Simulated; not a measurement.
Functionals compared on a constructed model of the (0001) surface of hcp Co, ferromagnetic, a pseudomorphic layer of Cr in the host's stacking (bottom of the slab: a bare face, its two planes held), in the program (plane waves, PAW). The structure was relaxed with PBE; the other rows are single points on it. Cutoff 420 eV.

Model: 7-atom slab, 12.4 Å thick at the start with caps and adatoms (thin: gaps and levels are the slab's own), 17x17x1 mesh, Fermi-Dirac 0.1 eV, dipole correction, 2 atoms held, the rest relaxed; start symmetry kept, larger cells not searched; spin-polarised, started with Cr's moment parallel to Co's and ending with about 8.8 μB a cell, Cr's moment small (about 0.2 μB) and antiparallel to Co's; other starting moments were not compared; orders that need a larger cell were not tried, no spin-orbit, no U. In PBE it is, or lies within 0.01 eV a 1x1 cell of, the lowest of the 2 structures of its composition computed so far; subsurface sites and larger cells were not tried. These notes are the PBE run's.

| functional | work function of the top face (eV) | magnetic moment of the cell (μB) | rough cost of the single point |
|---|---|---|---|
| PBE | 5.29 | 8.78 | – |
| RPBE | ? | 8.86 | around 80 core-seconds (rough) |

Question: What belongs in the gaps?

Answer: 
- RPBE, work function of the top face (eV): 5.14

The program is a quantum-chemistry and plane-wave code.
